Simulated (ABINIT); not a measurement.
## Worked example: self-consistent single point of Na2S (Fm-3m, 3 atoms in the cell) in ABINIT

Method of the run: PBE, norm-conserving pseudopotentials (PseudoDojo nc-sr-05 PBE standard) (plane waves; ABINIT).

Input as run:

```
# Na2S, PseudoDojo nc-sr-05 PBE standard
pp_dirpath "./"
pseudos "Na.upf, S.upf"
acell 8.6832897800 8.6832897800 8.6832897800
rprim
         0.0000000000    0.7071067812    0.7071067812
         0.7071067812    0.0000000000    0.7071067812
         0.7071067812    0.7071067812    0.0000000000
natom 3
ntypat 2
znucl 11 16
typat 1 1 2
xred
         0.2500000000    0.2500000000    0.2500000000
         0.7500000000    0.7500000000    0.7500000000
         0.0000000000    0.0000000000    0.0000000000
ecut 44
occopt 1
nband 14
kptopt 1
ngkpt 5 5 5
nshiftk 1
shiftk 0 0 0
nstep 80
tolvrs 1.0e-11
diemac 4
prtwf 0
prtden 0
prtvol 1
enunit 2
```

Output, abridged:

```
 Symmetries : space group Fm -3 m (#225); Bravais cF (face-center cubic)

 -outvars: echo values of preprocessed input variables --------
            acell      8.6832897800E+00  8.6832897800E+00  8.6832897800E+00 Bohr
           diemac      4.00000000E+00
             ecut      4.40000000E+01 Hartree
           enunit           2
              ixc     -101130
         kptrlatt        5    0    0      0    5    0      0    0    5
          kptrlen      4.34164489E+01
            natom           3
            nband          14
            ngfft          54      54      54
             nkpt          10
            nstep          80
             nsym          48
           ntypat           2
            rprim      0.0000000000E+00  7.0710678120E-01  7.0710678120E-01
                       7.0710678120E-01  0.0000000000E+00  7.0710678120E-01
                       7.0710678120E-01  7.0710678120E-01  0.0000000000E+00
          spgroup         225
           tolvrs      1.00000000E-11
            typat      1  1  2
             xred      2.5000000000E-01  2.5000000000E-01  2.5000000000E-01
                       7.5000000000E-01  7.5000000000E-01  7.5000000000E-01
                       0.0000000000E+00  0.0000000000E+00  0.0000000000E+00
            znucl       11.00000   16.00000

== DATASET  1 ==================================================================

 Real(R)+Recip(G) space primitive vectors, cartesian coordinates (Bohr,Bohr^-1):
 R(1)=  0.0000000  6.1400131  6.1400131  G(1)= -0.0814331  0.0814331  0.0814331
 R(2)=  6.1400131  0.0000000  6.1400131  G(2)=  0.0814331 -0.0814331  0.0814331
 R(3)=  6.1400131  6.1400131  0.0000000  G(3)=  0.0814331  0.0814331 -0.0814331
 Unit cell volume ucvol=  4.6295405E+02 bohr^3
 Angles (23,13,12)=  6.00000000E+01  6.00000000E+01  6.00000000E+01 degrees

 getcut: wavevector=  0.0000  0.0000  0.0000  ngfft=  54  54  54
         ecut(hartree)=     44.000   => boxcut(ratio)=   2.08337

12 -101130 1 -1 1992                          pspcod,pspxc,lmax,lloc,mmax
     nproj     2     2     0

12 -101130 2 -1 1148                          pspcod,pspxc,lmax,lloc,mmax
     nproj     2     2     2

   6.66303877E+02                                ecore*ucvol(ha*bohr**3)

_setup2: Arith. and geom. avg. npw (full set) are    6453.432    6453.411

--- !BeginCycle
solver: {iscf: 7, nstep: 80, nline: 4, wfoptalg: 0, }
tolerances: {tolvrs: 1.00E-11, }
...

     iter   Etot(hartree)      deltaE(h)  residm     vres2
 ETOT  1  -102.29194519229    -1.023E+02 5.807E-01 5.103E+02
 ETOT  2  -102.53575410049    -2.438E-01 3.223E-03 1.568E+02
 ETOT  3  -102.55052116641    -1.477E-02 4.007E-04 1.285E+00
 ETOT  4  -102.55057106443    -4.990E-05 3.299E-04 8.622E-02
 ETOT  5  -102.55057925110    -8.187E-06 6.736E-05 2.702E-02
 ETOT  6  -102.55058215422    -2.903E-06 5.676E-05 1.613E-03
 ETOT  7  -102.55058217844    -2.422E-08 2.277E-05 1.730E-05
 ETOT  8  -102.55058217945    -1.009E-09 1.811E-05 1.536E-07
 ETOT  9  -102.55058217947    -1.849E-11 7.368E-06 2.052E-09
 ETOT 10  -102.55058217947    -6.168E-12 5.777E-06 3.022E-11
 ETOT 11  -102.55058217947     8.527E-12 2.369E-06 2.920E-13

 At SCF step   11       vres2   =  2.92E-13 < tolvrs=  1.00E-11 =>converged.

 Cartesian components of stress tensor (hartree/bohr^3)
  sigma(1 1)= -3.39713366E-05  sigma(3 2)=  0.00000000E+00
  sigma(2 2)= -3.39713366E-05  sigma(3 1)=  0.00000000E+00
  sigma(3 3)= -3.39713366E-05  sigma(2 1)=  0.00000000E+00

 ----iterations are completed or convergence reached----

 reduced coordinates (array xred) for    3 atoms
       0.250000000000      0.250000000000      0.250000000000
       0.750000000000      0.750000000000      0.750000000000
       0.000000000000      0.000000000000      0.000000000000
 cartesian forces (eV/Angstrom) at end:
    1     -0.00000000000000    -0.00000000000000    -0.00000000000000
    2     -0.00000000000000    -0.00000000000000    -0.00000000000000
    3     -0.00000000000000    -0.00000000000000    -0.00000000000000
 frms,max,avg= 0.0000000E+00 0.0000000E+00   0.000E+00  0.000E+00  0.000E+00 e/A
 length scales=  8.683289780000  8.683289780000  8.683289780000 bohr
              =  4.594999047158  4.594999047158  4.594999047158 angstroms
 Fermi (or HOMO) energy (hartree) =   0.01716   Average Vxc (hartree)=  -0.28968
 Eigenvalues (hartree) for nkpt=  10  k points:
 kpt#   1, nband= 14, wtk=  0.00800, kpt=  0.0000  0.0000  0.0000 (reduced coord)
  -1.83032   -1.82985   -0.80003   -0.80003   -0.80003   -0.79794   -0.79794   -0.79794
  -0.35649    0.01716    0.01716    0.01716    0.11084    0.30358
 prteigrs : prtvol=0 or 1, do not print more k-points.

 Fermi (or HOMO) energy (eV) =   0.46707   Average Vxc (eV)=  -7.88270
 Eigenvalues (   eV  ) for nkpt=  10  k points:
 kpt#   1, nband= 14, wtk=  0.00800, kpt=  0.0000  0.0000  0.0000 (reduced coord)
 -49.80555  -49.79277  -21.76983  -21.76983  -21.76983  -21.71306  -21.71306  -21.71306
  -9.70052    0.46707    0.46707    0.46707    3.01602    8.26094
 prteigrs : prtvol=0 or 1, do not print more k-points.

--- !EnergyTerms
comment             : Components of total free energy in Hartree
kinetic             :  5.96379005324234E+01
hartree             :  3.91474961013940E+01
xc                  : -1.69750610177371E+01
Ewald energy        : -5.12033757020006E+01
psp_core            :  1.43924408878343E+00
local_psp           : -1.06431975909653E+02
non_local_psp       : -2.81648102726758E+01
total_energy        : -1.02550582179466E+02
total_energy_eV     : -2.79054325675192E+03
band_energy         : -1.76504189814013E+01
...

-Cartesian components of stress tensor (GPa)         [Pressure=  9.9947E-01 GPa]
- sigma(1 1)= -9.99471060E-01  sigma(3 2)=  0.00000000E+00
- sigma(2 2)= -9.99471060E-01  sigma(3 1)=  0.00000000E+00
- sigma(3 3)= -9.99471060E-01  sigma(2 1)=  0.00000000E+00

 Calculation completed.
```

The run converged in 11 iterations.

The starting cell comes from a database of computed structures (which also holds hypothetical and non-ambient phases and stackings), without a prior relaxation at this level.

Cost on one core of a shared machine: roughly 70 s.
